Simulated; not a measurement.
Start of a relaxation of InS on InS (facing atoms over hollows or bridges; InS a predicted or substrate-bound sheet, here free):

```yaml
crystal:
  lattice:
    - [3.87341, 0.00000, 0.00000]
    - [-1.93670, 3.35447, 0.00000]
    - [0.00000, 0.00000, 31.50000]
  atoms:
    - { symbol: S, position: [0.66667, 0.33333, 0.28571] }
    - { symbol: In, position: [0.33333, 0.66667, 0.32349] }
    - { symbol: In, position: [0.33333, 0.66667, 0.41302] }
    - { symbol: S, position: [0.66667, 0.33333, 0.45079] }
    - { symbol: S, position: [0.33333, 0.66667, 0.54921] }
    - { symbol: In, position: [0.66667, 0.33333, 0.58698] }
    - { symbol: In, position: [0.66667, 0.33333, 0.67651] }
    - { symbol: S, position: [0.33333, 0.66667, 0.71429] }
```

Method: PBE (plane waves to 420 eV, PAW). Scalar-relativistic, without spin–orbit coupling. Its k-point mesh 9×9×1, Fermi–Dirac width 0.01 eV. A dipole correction is on.

Without a dispersion term the force test is met over a range of spacings. Held fixed: the whole cell; free forces relaxed under 0.012 eV/Å.

What does it relax into, and how much energy is released?

The energy falls by 0.030 eV, and the end has space group P-3m1, which the start had and the run cannot lower; the largest move of an atom within the cell is 0.462 Å (S8).

```yaml
crystal:
  lattice:
    - [3.87341, 0.00000, 0.00000]
    - [-1.93670, 3.35447, 0.00000]
    - [0.00000, 0.00000, 31.50000]
  atoms:
    - { symbol: S, position: [0.66667, 0.33333, 0.27106] }
    - { symbol: In, position: [0.33333, 0.66667, 0.30927] }
    - { symbol: In, position: [0.33333, 0.66667, 0.39892] }
    - { symbol: S, position: [0.66667, 0.33333, 0.43713] }
    - { symbol: S, position: [0.33333, 0.66667, 0.56287] }
    - { symbol: In, position: [0.66667, 0.33333, 0.60108] }
    - { symbol: In, position: [0.66667, 0.33333, 0.69073] }
    - { symbol: S, position: [0.33333, 0.66667, 0.72894] }
```
